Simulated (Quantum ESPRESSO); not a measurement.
Worked example: zone-centre phonon calculation of Pt3Pb (Pm-3m, 4 atoms in the cell) in Quantum ESPRESSO.

Method of the run: LDA (PZ), GBRV 1.5 ultrasoft (LDA) pseudopotentials (plane waves; Quantum ESPRESSO).

```yaml
crystal:
  lattice:
    - [4.03852, 0.00000, 0.00000]
    - [0.00000, 4.03852, 0.00000]
    - [0.00000, 0.00000, 4.03852]
  atoms:
    - { symbol: Pt, position: [0.00000, 0.50000, 0.50000] }
    - { symbol: Pt, position: [0.50000, 0.00000, 0.50000] }
    - { symbol: Pt, position: [0.50000, 0.50000, 0.00000] }
    - { symbol: Pb, position: [0.00000, 0.00000, 0.00000] }
```

Reference input (self-consistent single point, DFT, PBEsol, plane waves, GBRV 1.5 ultrasoft (PBESOL) pseudopotentials): ecutwfc = 40 Ry; ecutrho = 320 Ry; occupations = smearing; smearing = mp; degauss = 0.0036749 Ry; potentials = {Pt: pt_pbesol_v1.4.uspp.F.UPF, Pb: pb_pbesol_v1.uspp.F.UPF}; K_POINTS = automatic 8 8 8 1 1 1; conv_thr = 1e-10 Ry. This run's input differs from it in these lines:

```diff
@@ -24,4 +24,4 @@
 ATOMIC_SPECIES
-Pt   195.0840  pt_pbesol_v1.4.uspp.F.UPF
-Pb   207.2000  pb_pbesol_v1.uspp.F.UPF
+Pt   195.0840  pt_lda_v1.4.uspp.F.UPF
+Pb   207.2000  pb_lda_v1.uspp.F.UPF
 ATOMIC_POSITIONS crystal
@@ -32,3 +32,3 @@
 K_POINTS automatic
-8 8 8  1 1 1
+5 5 5  1 1 1
```

Between the two steps shown here, ph.x computed the dynamical matrix at the zone centre (tr2_ph = 1e-14, fildyn = dyn.G).

Step 2 (dynmat.x):

```fortran
&input
  fildyn = 'dyn.G'
  asr = 'crystal'
/
```

Output (repeated stretches shortened):

Output of step 1:

```
     Self-consistent Calculation

     iteration #  1     ecut=    40.00 Ry     beta= 0.70

---- Real-time Memory Report at c_bands before calling an iterative solver
           179 MiB given to the printing process from OS
            41 MiB allocation reported by mallinfo(arena+hblkhd)
------------------

     negative rho (up, down):  5.188E-01 0.000E+00

     total energy              =    -795.47610103 Ry
     estimated scf accuracy    <       2.25313308 Ry

     iteration #  2     ecut=    40.00 Ry     beta= 0.70

---- Real-time Memory Report at c_bands before calling an iterative solver
   [... lines left out ...]
           201 MiB given to the printing process from OS
            56 MiB allocation reported by mallinfo(arena+hblkhd)
------------------

     negative rho (up, down):  5.344E-01 0.000E+00

     total energy              =    -796.46628389 Ry
     estimated scf accuracy    <          4.6E-10 Ry

     iteration #  9     ecut=    40.00 Ry     beta= 0.70

---- Real-time Memory Report at c_bands before calling an iterative solver
           201 MiB given to the printing process from OS
            56 MiB allocation reported by mallinfo(arena+hblkhd)
------------------

     negative rho (up, down):  5.344E-01 0.000E+00
     End of self-consistent calculation

     the Fermi energy is    20.8461 ev

!    total energy              =    -796.46628389 Ry
     estimated scf accuracy    <          1.2E-11 Ry
     smearing contrib. (-TS)   =      -0.00006319 Ry
     internal energy E=F+TS    =    -796.46622069 Ry

     convergence has been achieved in   9 iterations

     negative rho (up, down):  5.344E-01 0.000E+00

     Forces acting on atoms (cartesian axes, Ry/au):

     atom    1 type  1   force =     0.00000000    0.00000000    0.00000000
   [... zero for the other atoms too ...]

     Total force =     0.000000     Total SCF correction =     0.000000

     negative rho (up, down):  5.344E-01 0.000E+00
          total   stress  (Ry/bohr**3)                   (kbar)     P=       -9.01
  -0.00006122   0.00000000   0.00000000           -9.01        0.00        0.00
   0.00000000  -0.00006122   0.00000000            0.00       -9.01        0.00
   0.00000000   0.00000000  -0.00006122            0.00        0.00       -9.01

   JOB DONE.
```

Output of step 2:

```
     diagonalizing the dynamical matrix ...

 q =      0.00000000     0.00000000     0.00000000
 **************************************************************************
     freq (    1) =      -0.000000 [THz] =      -0.000003 [cm-1]
 ( -0.002957   0.000000     0.050974   0.000000    -0.497386   0.000000   )
 ( -0.002957   0.000000     0.050974   0.000000    -0.497386   0.000000   )
 ( -0.002957   0.000000     0.050974   0.000000    -0.497386   0.000000   )
 ( -0.002957   0.000000     0.050974   0.000000    -0.497386   0.000000   )
     freq (    2) =       0.000000 [THz] =       0.000002 [cm-1]
 (  0.112323   0.000000    -0.484613   0.000000    -0.050333   0.000000   )
 (  0.112323   0.000000    -0.484613   0.000000    -0.050333   0.000000   )
 (  0.112323   0.000000    -0.484613   0.000000    -0.050333   0.000000   )
 (  0.112323   0.000000    -0.484613   0.000000    -0.050333   0.000000   )
     freq (    3) =       0.000000 [THz] =       0.000002 [cm-1]
 (  0.487211   0.000000     0.112033   0.000000     0.008585   0.000000   )
 (  0.487211   0.000000     0.112033   0.000000     0.008585   0.000000   )
 (  0.487211   0.000000     0.112033   0.000000     0.008585   0.000000   )
   [... lines left out ...]
 ( -0.023535   0.000000     0.001204   0.000000    -0.000002   0.000000   )
 (  0.707358   0.000000    -0.036187   0.000000     0.000002   0.000000   )
     freq (    7) =       2.597207 [THz] =      86.633508 [cm-1]
 ( -0.000000   0.000000    -0.315978   0.000000     0.615542   0.000000   )
 ( -0.145827   0.000000     0.000000   0.000000    -0.615542   0.000000   )
 (  0.145827   0.000000     0.315978   0.000000     0.000000   0.000000   )
 (  0.000000   0.000000    -0.000000   0.000000    -0.000000   0.000000   )
     freq (    8) =       2.597207 [THz] =      86.633508 [cm-1]
 ( -0.000000   0.000000    -0.613555   0.000000    -0.258543   0.000000   )
 (  0.238131   0.000000    -0.000000   0.000000     0.258543   0.000000   )
 ( -0.238131   0.000000     0.613555   0.000000     0.000000   0.000000   )
 (  0.000000   0.000000     0.000000   0.000000    -0.000000   0.000000   )
     freq (    9) =       2.597207 [THz] =      86.633508 [cm-1]
 ( -0.000000   0.000000    -0.153975   0.000000    -0.232945   0.000000   )
 ( -0.649637   0.000000    -0.000000   0.000000     0.232945   0.000000   )
 (  0.649637   0.000000     0.153975   0.000000    -0.000000   0.000000   )
 (  0.000000   0.000000     0.000000   0.000000     0.000000   0.000000   )
     freq (   10) =       4.803192 [THz] =     160.217254 [cm-1]
 ( -0.000000   0.000000     0.000000   0.000000    -0.506569   0.000000   )
 (  0.000000   0.000000    -0.000000   0.000000    -0.506569   0.000000   )
 (  0.000000   0.000000     0.000000   0.000000     0.524587   0.000000   )
 ( -0.000000   0.000000    -0.000000   0.000000     0.459983   0.000000   )
     freq (   11) =       4.803192 [THz] =     160.217254 [cm-1]
 ( -0.524573   0.000000    -0.003696   0.000000    -0.000000   0.000000   )
 (  0.506555   0.000000     0.003827   0.000000     0.000000   0.000000   )
 (  0.506555   0.000000    -0.003696   0.000000    -0.000000   0.000000   )
 ( -0.459971   0.000000     0.003356   0.000000     0.000000   0.000000   )
     freq (   12) =       4.803192 [THz] =     160.217254 [cm-1]
 (  0.003827   0.000000    -0.506555   0.000000    -0.000000   0.000000   )
 ( -0.003696   0.000000     0.524573   0.000000    -0.000000   0.000000   )
 ( -0.003696   0.000000    -0.506555   0.000000     0.000000   0.000000   )
 (  0.003356   0.000000     0.459971   0.000000     0.000000   0.000000   )
 **************************************************************************
```

The run converged in 9 iterations. 

Summary of the result:
* **Free energy E − TS**: -10836.4758 eV
* **Fermi level (on the code's own zero)**: 20.85 eV
* **Pressure**: -0.90 GPa
* **Zone-centre frequencies (cm⁻¹; negative means imaginary)**: 0, 0, 0, 85, 85, 85, 87, 87, 87, 160, 160, 160

The starting cell comes from a database of published, mostly measured structures (it also holds non-ambient and calculated ones), without a prior relaxation at this level. Its lattice was rescaled by a random factor within 2.5 % of one. Spin polarisation is off. The 5×5×5 k-mesh is coarse for a metal with such narrow smearing, and the frequencies weren't tested against a denser one.
